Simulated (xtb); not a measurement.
xtb 6.7.1, GFN2-xTB: Fe(NMe2)(amdMe)(dme) (CC1[N](C)[Fe]2([N](C)C)(<-[N]=1C)<-[O](C)CC[O]->2C), charge 0, multiplicity 5, 41 atoms. The geometry is a generated start, not checked to be a minimum at this level.

- run flags = --grad
- method = GFN2-xTB
- --acc = 1 (default)
- --etemp (K) = 300 (default)
- basis functions = 95
- valence electrons = 100

Charge 0 and multiplicity 5 are set for this test and not shown to be the ground state. GFN-xTB has no spin term: --uhf 4 sets the occupations alone.

One run each on 1 thread. Values of broydamp tried: 0.02, 0.05, 0.1, 0.2, 0.4 (default), 0.6, 0.8, 1.

Q: Predict the course of the SCC iterations along this series.

A: Fewest SCC iterations, within one of each other: 0.4 (default) with 16, 0.6 with 15. The count rises to 32 at 0.02. All converge to one solution.

| broydamp | SCC iterations | end |
|---|---|---|
| 0.02 | 32 | same solution |
| 0.05 | 27 | same solution |
| 0.1 | 18 | same solution |
| 0.2 | 17 | same solution |
| 0.4 (default) | 16 | same solution |
| 0.6 | 15 | same solution |
| 0.8 | 18 | same solution |
| 1 | 18 | same solution |
